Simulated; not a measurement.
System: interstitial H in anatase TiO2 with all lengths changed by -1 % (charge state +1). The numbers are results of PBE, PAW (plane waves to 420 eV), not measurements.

Input file:

Input:
```yaml
crystal:
  lattice:
    - [11.28231051, 0.0, 0.0]
    - [0.0, 11.28231051, 0.0]
    - [0.0, 0.0, 9.60369177]
  atoms:
    - { symbol: Ti, position: [-0.0006582, 0.1661038, 0.2541422] }
    - { symbol: Ti, position: [-0.000079, 0.4975069, 0.2588602] }
    - { symbol: Ti, position: [-0.0007708, 0.8329084, 0.2536228] }
    - { symbol: Ti, position: [0.3335816, 0.1668793, 0.2503981] }
    - { symbol: Ti, position: [0.3330815, 0.5000796, 0.2504195] }
    - { symbol: Ti, position: [0.3337878, 0.833583, 0.2500052] }
    - { symbol: Ti, position: [0.6663184, 0.1665128, 0.2494153] }
    - { symbol: Ti, position: [0.6648435, 0.5000934, 0.2491249] }
    - { symbol: Ti, position: [0.6663293, 0.833395, 0.2493824] }
    - { symbol: Ti, position: [0.0010244, -0.0006798, -0.001101] }
    - { symbol: Ti, position: [-0.0073986, 0.3228095, -0.0027291] }
    - { symbol: Ti, position: [-0.0003012, 0.6759916, -0.0006759] }
    - { symbol: Ti, position: [0.334835, 0.0000921, 0.0004341] }
    - { symbol: Ti, position: [0.3379298, 0.3275411, 0.0060997] }
    - { symbol: Ti, position: [0.3336347, 0.6681109, 0.000042] }
    - { symbol: Ti, position: [0.6678057, -0.0000874, -0.0005002] }
    - { symbol: Ti, position: [0.6648934, 0.333883, 0.0007132] }
    - { symbol: Ti, position: [0.6662518, 0.6659811, 0.0003745] }
    - { symbol: O, position: [-0.0046768, 0.1646073, 0.0427197] }
    - { symbol: O, position: [0.0411721, 0.4951006, 0.0314481] }
    - { symbol: O, position: [-0.0077649, 0.8344129, 0.0423278] }
    - { symbol: O, position: [0.3354918, 0.1659555, 0.0428878] }
    - { symbol: O, position: [0.3222812, 0.5046656, 0.0433962] }
    - { symbol: O, position: [0.3381763, 0.8340272, 0.0429583] }
    - { symbol: O, position: [0.6703637, 0.1679336, 0.041003] }
    - { symbol: O, position: [0.6603487, 0.4998516, 0.044347] }
    - { symbol: O, position: [0.6712217, 0.8320518, 0.0405387] }
    - { symbol: O, position: [0.1660337, 0.1724917, 0.2915682] }
    - { symbol: O, position: [0.1618224, 0.5011505, 0.2963409] }
    - { symbol: O, position: [0.1661431, 0.8279577, 0.2911007] }
    - { symbol: O, position: [0.4999135, 0.1653779, 0.2924276] }
    - { symbol: O, position: [0.4990507, 0.5005357, 0.2922739] }
    - { symbol: O, position: [0.5001059, 0.8340655, 0.2924755] }
    - { symbol: O, position: [0.833096, 0.163897, 0.2931068] }
    - { symbol: O, position: [0.832277, 0.5003113, 0.2915892] }
    - { symbol: O, position: [0.8331227, 0.834869, 0.2931552] }
    - { symbol: O, position: [0.0045129, -0.0004822, 0.2093423] }
    - { symbol: O, position: [-0.0061542, 0.3345506, 0.2051721] }
    - { symbol: O, position: [-0.0020907, 0.6613637, 0.2097737] }
    - { symbol: O, position: [0.3295735, 0.0000996, 0.2093223] }
    - { symbol: O, position: [0.3362188, 0.3340112, 0.2068314] }
    - { symbol: O, position: [0.3350396, 0.6660061, 0.2069144] }
    - { symbol: O, position: [0.6660436, -0.0001641, 0.2057435] }
    - { symbol: O, position: [0.6668299, 0.3327598, 0.2087465] }
    - { symbol: O, position: [0.6670872, 0.6672132, 0.2082027] }
    - { symbol: O, position: [-0.00027, 0.1676376, 0.4580463] }
    - { symbol: O, position: [-0.000538, 0.4999695, 0.4565154] }
    - { symbol: O, position: [-0.0002742, 0.8314248, 0.4576315] }
    - { symbol: O, position: [0.3330776, 0.1660175, 0.4578242] }
    - { symbol: O, position: [0.3326361, 0.4998012, 0.458711] }
    - { symbol: O, position: [0.3332222, 0.8338695, 0.457514] }
    - { symbol: O, position: [0.6664553, 0.1658761, 0.4579426] }
    - { symbol: O, position: [0.6655526, 0.4994809, 0.4581704] }
    - { symbol: O, position: [0.6663886, 0.8340594, 0.4579295] }
    - { symbol: Ti, position: [0.1680054, -0.0004112, 0.7499499] }
    - { symbol: Ti, position: [0.1664376, 0.3319493, 0.7504358] }
    - { symbol: Ti, position: [0.1676139, 0.6676061, 0.7499195] }
    - { symbol: Ti, position: [0.5008985, -0.0000951, 0.750553] }
    - { symbol: Ti, position: [0.4993318, 0.3330625, 0.7495995] }
    - { symbol: Ti, position: [0.5003692, 0.6666591, 0.7497943] }
    - { symbol: Ti, position: [0.8336664, -0.0004712, 0.7505415] }
    - { symbol: Ti, position: [0.8320432, 0.3335527, 0.74875] }
    - { symbol: Ti, position: [0.8333247, 0.6655143, 0.7492726] }
    - { symbol: Ti, position: [0.1673612, 0.1664262, 0.4997138] }
    - { symbol: Ti, position: [0.167762, 0.4997499, 0.5026539] }
    - { symbol: Ti, position: [0.1673537, 0.8333964, 0.4991319] }
    - { symbol: Ti, position: [0.4999606, 0.1662315, 0.5004022] }
    - { symbol: Ti, position: [0.499401, 0.4999398, 0.5009633] }
    - { symbol: Ti, position: [0.4999346, 0.8334545, 0.5005593] }
    - { symbol: Ti, position: [0.8319275, 0.1658303, 0.5010335] }
    - { symbol: Ti, position: [0.8300995, 0.499768, 0.4993442] }
    - { symbol: Ti, position: [0.8319238, 0.8334029, 0.5012012] }
    - { symbol: O, position: [0.1648234, -0.000193, 0.5407212] }
    - { symbol: O, position: [0.165832, 0.3334605, 0.5430762] }
    - { symbol: O, position: [0.1664944, 0.6661407, 0.5428563] }
    - { symbol: O, position: [0.4999764, -0.0000934, 0.5430397] }
    - { symbol: O, position: [0.4991629, 0.3329713, 0.5420103] }
    - { symbol: O, position: [0.4995893, 0.6667598, 0.54228] }
    - { symbol: O, position: [0.8352008, -0.0004231, 0.542543] }
    - { symbol: O, position: [0.832524, 0.3332867, 0.5421349] }
    - { symbol: O, position: [0.8324588, 0.6661478, 0.5424601] }
    - { symbol: O, position: [0.0010833, -0.0002952, 0.7927002] }
    - { symbol: O, position: [-0.0015354, 0.328299, 0.7927113] }
    - { symbol: O, position: [-0.0005337, 0.6706868, 0.7925184] }
    - { symbol: O, position: [0.33385, 0.0002489, 0.7936582] }
    - { symbol: O, position: [0.3329632, 0.3366274, 0.791584] }
    - { symbol: O, position: [0.3336732, 0.6624148, 0.791765] }
    - { symbol: O, position: [0.6668523, -0.0009462, 0.7911729] }
    - { symbol: O, position: [0.6667709, 0.3319561, 0.79368] }
    - { symbol: O, position: [0.6675009, 0.6680929, 0.7936056] }
    - { symbol: O, position: [0.1686317, 0.1659324, 0.7071163] }
    - { symbol: O, position: [0.1615398, 0.499716, 0.7108664] }
    - { symbol: O, position: [0.1691527, 0.8335576, 0.7065661] }
    - { symbol: O, position: [0.4994902, 0.1667811, 0.7085262] }
    - { symbol: O, position: [0.5031582, 0.4998259, 0.7074352] }
    - { symbol: O, position: [0.498781, 0.8329263, 0.708643] }
    - { symbol: O, position: [0.8320216, 0.1664415, 0.7084836] }
    - { symbol: O, position: [0.8346633, 0.499671, 0.7066331] }
    - { symbol: O, position: [0.8328863, 0.8328755, 0.7087703] }
    - { symbol: O, position: [0.1667732, -0.0019392, 0.9588042] }
    - { symbol: O, position: [0.170478, 0.3246821, 0.959364] }
    - { symbol: O, position: [0.1535463, 0.6795172, 0.9570098] }
    - { symbol: O, position: [0.5014366, 0.000686, 0.958503] }
    - { symbol: O, position: [0.4987596, 0.3351022, 0.9583048] }
    - { symbol: O, position: [0.499592, 0.6645331, 0.9584213] }
    - { symbol: O, position: [0.8339463, 0.0011864, 0.9569343] }
    - { symbol: O, position: [0.8340687, 0.3472137, 0.9598173] }
    - { symbol: O, position: [0.8350621, 0.6512644, 0.9597752] }
    - { symbol: H, position: [0.1294875, 0.4971837, 1.0246118] }
  symmetry: { detect: false }
basis:
  ecutwfc: 420
  ecutrho_ratio: 4
  xc_grid: 2
kpoints:
  mp_grid: { grid: [1, 1, 1] }
hamiltonian:
  xc: pbe
  dispersion: none
  pseudopotentials: { kind: paw }
total_charge: 1
scf:
  occupations: { method: fermi_dirac, width: 0.01 }
  n_extra_bands: 29
  lower_state_search: "off"
relax:
  f_tol: 0.025
  max_steps: 70
  adjacent_minimum: "off"
  escape_saddle: false
output:
  forces: true
```

What the program printed (shortened: later set-up and iteration lines, positions, band rows cut):

```
Relaxation: its limit of steps is 70 (relax.max_steps)
WARN dft: RAYON_NUM_THREADS=4 ignored (pool sized by the plan → 4); use --threads N
Pseudopotentials: kind: paw
Pseudopotential: Ti, paw, valence charge 12
Pseudopotential: O, paw, valence charge 6
Pseudopotential: H, paw, valence charge 1
Functional definition: PBE
Crystal: 109 atoms, lattice volume = 1222.459 Å³
Basis set: ecut = 420 eV, 23813 PW (Γ), exchange–correlation on 160×160×144 points (8 copies of the dense FFT grid, shifted against one another)
Bands: 461, of which v1, the nominal top of the filled ones, is band 432 counted from 1 (431 counted from 0)
Symmetry: 1 space group operations
k-points: 1
Initial density: superposition of atomic densities (neutral atoms scaled as one to the charged cell's electrons …
Initial wavefunctions: pseudopotential atomic-orbital guess
Eigensolver: davidson (1 slots, one band per worker (no LLC map))
Functional: x = pbe(κ = 0.804, μ = 0.2195149727645171), c = pbe(β = 0.06672455060314922)
SCF iter   1: F=—  HF=-131019.432242 eV  |F-HF|=—  |Δ(HF+E_count)|=         —  Δρ=3.82e-3  dr2=7.39e-2  ethr=1.77e-3  ⟨swp⟩=4.0  Hψ=1779  notcnv=0  defer=5
all-band conjugate gradients solve this SCF's bands
preconditioner: auto → Resta (q_TF=auto, 2.575 Å⁻¹)
SCF iter   2: F=—  HF=-131019.442389 eV  |F-HF|=—  |Δ(HF+E_count)|=   1.01e-2  Δρ=1.86e-3  dr2=1.74e-2  ethr=8.56e-6  ⟨swp⟩=3.0  Hψ=1229  notcnv=0  defer=25
SCF iter   3: F=—  HF=-131019.454509 eV  |F-HF|=—  |Δ(HF+E_count)|=   1.21e-2  Δρ=1.08e-3  dr2=1.21e-2  ethr=2.02e-6  ⟨swp⟩=2.0  Hψ=728  notcnv=0  defer=25
SCF iter   4: F=—  HF=-131019.452942 eV  |F-HF|=—  |Δ(HF+E_count)|=   1.57e-3  Δρ=2.27e-4  dr2=4.78e-4  ethr=1.40e-6  ⟨swp⟩=2.0  Hψ=657  notcnv=0  defer=25
SCF iter   5: F=—  HF=-131019.453327 eV  |F-HF|=—  |Δ(HF+E_count)|=   3.85e-4  Δρ=1.07e-4  dr2=1.26e-4  ethr=5.53e-8  ⟨swp⟩=2.0  Hψ=724  notcnv=0  defer=25
SCF iter   6: F=—  HF=-131019.453391 eV  |F-HF|=—  |Δ(HF+E_count)|=   6.45e-5  Δρ=6.18e-5  dr2=4.81e-5  ethr=1.46e-8  ⟨swp⟩=2.0  Hψ=724  notcnv=0  defer=25
SCF iter   7: F=-131019.453408 eV  HF=-131019.453407 eV  |F-HF|=1.36e-6  |Δ(HF+E_count)|=   1.59e-5  Δρ=1.92e-5  dr2=4.26e-6  ethr=1.81e-9  ⟨swp⟩=3.0  Hψ=1753  notcnv=0
SCF 1 converged in 7 iterations: F = -131019.453408 eV  dr2 = 4.26e-6
relax step   1: F+E_penalty+E_count = -131019.45340841 eV  Δ(F+E_penalty+E_count) = +0.000e0 eV  max|allowed force component| = 3.617e0 eV/Å  Δτ_max = 0.0000 Å  (7 SCF iters, dr2 threshold 1.56e-5 eV, accepted)
density extrapolation: transplant  |δρ|_rms = 4.812e-2 e/Å³  SAD shift = 5.245e-2 e/Å³
SCF 2 converged in 6 iterations: F = -131019.877523 eV  dr2 = 5.14e-5
relax step   2: F+E_penalty+E_count = -131019.87752335 eV  Δ(F+E_penalty+E_count) = -4.241e-1 eV  max|allowed force component| = 1.335e0 eV/Å  Δτ_max = 0.0949 Å  (6 SCF iters, dr2 threshold 1.00e-4 eV, accepted)
density extrapolation: transplant  |δρ|_rms = 4.808e-2 e/Å³  SAD shift = 1.059e-1 e/Å³
SCF 3 converged in 7 iterations: F = -131019.728955 eV  dr2 = 5.09e-5
relax step   3: F+E_penalty+E_count = -131019.72895469 eV  Δ(F+E_penalty+E_count) = +1.486e-1 eV  max|allowed force component| = 1.159e0 eV/Å  Δτ_max = 0.1217 Å  (7 SCF iters, dr2 threshold 1.00e-4 eV, rejected (line search))
density extrapolation: transplant  |δρ|_rms = 4.804e-2 e/Å³  SAD shift = 6.907e-2 e/Å³
SCF 4 converged in 11 iterations: F = -131020.017395 eV  dr2 = 6.62e-8
relax step   4: F+E_penalty+E_count = -131020.01739463 eV  Δ(F+E_penalty+E_count) = -1.399e-1 eV  max|allowed force component| = 3.651e-1 eV/Å  Δτ_max = 0.0609 Å  (11 SCF iters, accepted)
density extrapolation: transplant  |δρ|_rms = 4.803e-2 e/Å³  SAD shift = 2.685e-2 e/Å³
SCF 5 converged in 6 iterations: F = -131020.033478 eV  dr2 = 5.69e-6
relax step   5: F+E_penalty+E_count = -131020.03347753 eV  Δ(F+E_penalty+E_count) = -1.608e-2 eV  max|allowed force component| = 5.532e-2 eV/Å  Δτ_max = 0.0367 Å  (6 SCF iters, dr2 threshold 9.97e-6 eV, accepted)
density extrapolation: transplant  |δρ|_rms = 4.803e-2 e/Å³  SAD shift = 8.115e-3 e/Å³
SCF 6 converged in 8 iterations: F = -131020.034484 eV  dr2 = 2.40e-8
relax step   6: F+E_penalty+E_count = -131020.03448391 eV  Δ(F+E_penalty+E_count) = -1.006e-3 eV  max|allowed force component| = 2.135e-2 eV/Å  Δτ_max = 0.0160 Å  (8 SCF iters, accepted)
SCF converged after 8 iterations
Free energy (F): -131020.034484 eV
Harris-Foulkes:  -131020.034484 eV  (|F-HF|=4.31e-9)
Internal energy: -131020.034484 eV  (E = F + TS)
E sigma→0 (E₀):  -131020.034484 eV
Fermi energy:    8.457750 eV
--- Per-component energies (eV) ---
  E_band       = -8150.665789
  E_kinetic    = 22480.667690
  E_local      = -63963.061038  (includes V_loc(G=0)·N_el)
  E_nonlocal   = 3538.773164
  E_hartree    = 24802.681346
  E_xc         = -8875.203814
  E_vxc        = -11239.929503  (∫ρ·V_xc dr)
  E_paw        = -49002.223657  (= ΣΔE_a)
  E_vpaw       = -8572.662164  (= ΣTr[D̂ρ^β])
  E_aug_tail   = 0.179494  (compensation charges beyond the density's cutoff)
  E_ewald      = -60001.847669
  E_smearing   = -0.000000  (= −TS)
  E_closure    = -0.000000  (closes the sum)
  E_deformation_potential = 17.390696  (in the stress; not in F)
  Σ components = -131020.034484   (vs F -131020.034484, Δ=0.00e0)
  [band-id]    e_kinetic+e_local+e_nonlocal+2·e_hartree+e_vxc+e_vpaw+e_augmentation_tail = -8150.669665   (vs E_band -8150.665789, Δ=-3.88e-3)
--- Forces (eV/Å), atoms counted from 1 ---
  atom   1  Ti    -0.00320750    -0.00577468    -0.00136062
  atom   2  Ti    -0.00813343    -0.00605143     0.02135541
  atom   3  Ti    -0.00542796     0.00213847    -0.00438672
  atom   4  Ti     0.00201514    -0.00249539    -0.00082886
  atom   5  Ti     0.00092340    -0.00347247    -0.00106119
  atom   6  Ti     0.00271205     0.00102346    -0.00196305
  atom   7  Ti     0.00147791    -0.00241464     0.00169477
  atom   8  Ti     0.00238320    -0.00364075    -0.00017431
  atom   9  Ti     0.00311630     0.00331202     0.00280453
  atom  10  Ti    -0.00139383     0.00676927    -0.00655204
  atom  11  Ti     0.00079388    -0.00339903     0.00153358
  atom  12  Ti    -0.00159812     0.01677976     0.00711415
  atom  13  Ti    -0.00532273     0.00454966    -0.00432728
  atom  14  Ti    -0.00736960     0.00205112     0.00076899
  atom  15  Ti    -0.00792052     0.00113645     0.00369734
  atom  16  Ti    -0.00349531     0.00339345    -0.00195741
  atom  17  Ti     0.00422162    -0.00255293    -0.00050049
  atom  18  Ti    -0.00148818     0.00345057     0.00680488
  atom  19  O     -0.00203568    -0.00286295    -0.00013388
  atom  20  O     -0.00565249     0.00089965     0.00719493
  atom  21  O      0.00233646    -0.00867730    -0.00428101
  atom  22  O      0.00629852     0.00210203    -0.00105573
  atom  23  O     -0.00011367     0.00199713    -0.00231681
  atom  24  O      0.00807211    -0.00752647     0.00054970
  atom  25  O      0.00266813     0.00131955    -0.00072781
  atom  26  O      0.00102247     0.00334628    -0.00002621
  atom  27  O      0.00341646    -0.00531865    -0.00123354
  atom  28  O      0.00035737    -0.00247849     0.00234562
  atom  29  O     -0.00057231    -0.00064292     0.00071232
  atom  30  O      0.00224982     0.00026374     0.00096818
  atom  31  O     -0.00203609     0.00035969    -0.00027106
  atom  32  O      0.00084856    -0.00120520    -0.00196583
  atom  33  O     -0.00007497    -0.00299076    -0.00008264
  atom  34  O      0.00288262    -0.00263644    -0.00010336
  atom  35  O      0.00014782     0.00087543    -0.00079944
  atom  36  O      0.00403345     0.00062914    -0.00149912
  atom  37  O     -0.00208425    -0.00200523     0.00266944
  atom  38  O     -0.00076807     0.00227740     0.00053169
  atom  39  O     -0.00098109     0.00186822    -0.00251307
  atom  40  O     -0.00287480    -0.00089107     0.00097885
  atom  41  O      0.00284222     0.00176155     0.00138275
  atom  42  O      0.00398026     0.00216113     0.00113077
  atom  43  O      0.00132081    -0.00139958     0.00116786
  atom  44  O     -0.00511728     0.00672216    -0.00214632
  atom  45  O     -0.00176310     0.00067667    -0.00439638
  atom  46  O      0.00047023     0.00240075    -0.00074412
  atom  47  O      0.00157422     0.00049753    -0.01310301
  atom  48  O      0.00121800    -0.00081460    -0.00052691
  atom  49  O     -0.00026959     0.00191240     0.00207532
  atom  50  O      0.00108391     0.00218801     0.00018164
  atom  51  O     -0.00003875     0.00096094     0.00083055
  atom  52  O     -0.00003198     0.00074197     0.00009163
  atom  53  O      0.00097805     0.00062931    -0.00139766
  atom  54  O      0.00112977    -0.00004001    -0.00088994
  atom  55  Ti    -0.00190989    -0.00059632     0.00276178
  atom  56  Ti    -0.00796512    -0.00867313     0.00410584
  atom  57  Ti    -0.00690991     0.00149235     0.00512937
  atom  58  Ti     0.00061373     0.00047629    -0.00139885
  atom  59  Ti     0.00398403    -0.00695443    -0.00094859
  atom  60  Ti     0.00290265     0.00272354    -0.00014885
  atom  61  Ti    -0.00326854     0.00480223    -0.00063483
  atom  62  Ti    -0.00064502    -0.00145947     0.00180104
  atom  63  Ti    -0.00186997    -0.00375492    -0.00361473
  atom  64  Ti     0.00316353     0.00195942     0.00223825
  atom  65  Ti     0.00225354    -0.00024855    -0.00042050
  atom  66  Ti     0.00188066     0.00716626     0.00043789
  atom  67  Ti    -0.00135729     0.00090144    -0.00238989
  atom  68  Ti     0.00104739     0.00027556     0.00417834
  atom  69  Ti    -0.00124888     0.00470396     0.00022366
  atom  70  Ti    -0.00383597     0.00048537     0.00034800
  atom  71  Ti     0.00300671    -0.00062275    -0.00324098
  atom  72  Ti    -0.00129510     0.00325973     0.00283372
  atom  73  O     -0.00119085    -0.00435013    -0.00024029
  atom  74  O     -0.00102749     0.00321732    -0.00223171
  atom  75  O     -0.00081783    -0.00232368     0.00009116
  atom  76  O     -0.00101527    -0.00395586     0.00072322
  atom  77  O     -0.00245524     0.00147659     0.00163351
  atom  78  O     -0.00178540    -0.00239287     0.00141356
  atom  79  O      0.00025323    -0.00389288     0.00041064
  atom  80  O     -0.00018143     0.00217672    -0.00042196
  atom  81  O     -0.00058594    -0.00198324     0.00269378
  atom  82  O     -0.00094387    -0.00038540     0.00121590
  atom  83  O      0.00657673     0.00164380    -0.00087061
  atom  84  O      0.00359106    -0.00103993     0.00236780
  atom  85  O     -0.00083257    -0.00214658    -0.00021823
  atom  86  O     -0.00079022    -0.00147911     0.00036562
  atom  87  O     -0.00246187    -0.00050384     0.00048605
  atom  88  O     -0.00211932     0.00024337     0.00068955
  atom  89  O     -0.00360862    -0.00056479    -0.00010283
  atom  90  O     -0.00402429    -0.00138578    -0.00145523
  atom  91  O      0.00069001     0.00203811    -0.00093348
  atom  92  O      0.00001284     0.00364855    -0.00348647
  atom  93  O      0.00229426    -0.00468216     0.00015123
  atom  94  O      0.00179685     0.00148518     0.00226358
  atom  95  O      0.00359993     0.00317753     0.00076034
  atom  96  O      0.00056708    -0.00444641     0.00048937
  atom  97  O      0.00149579    -0.00158386     0.00105949
  atom  98  O      0.00390159     0.00403532     0.00018256
  atom  99  O      0.00123023    -0.00420424     0.00087361
  atom 100  O      0.00102480     0.00122343     0.00019716
  atom 101  O      0.00718550     0.00500469    -0.00388062
  atom 102  O      0.00594032    -0.00513637    -0.00324680
  atom 103  O      0.00033615    -0.00030883     0.00160843
  atom 104  O     -0.00313166     0.00329116     0.00138354
  atom 105  O     -0.00288605    -0.00203265    -0.00099827
  atom 106  O      0.00201062    -0.00252361    -0.00015967
  atom 107  O     -0.00079901    -0.00174699     0.00074262
  atom 108  O      0.00230631     0.00034810     0.00116016
  atom 109  H      0.00040886     0.00223607    -0.02119071
  max |Σ_I F_I| component: 8.48e-5 eV/Å
--- Band table ---
  band table: none
--- Relaxed structure (6 steps of the walk, 5 accepted, 0 SCFs on fresh bases) ---
  F+E_penalty+E_count = -131020.03448391 eV   max|allowed force component| = 2.135e-2 eV/Å
```
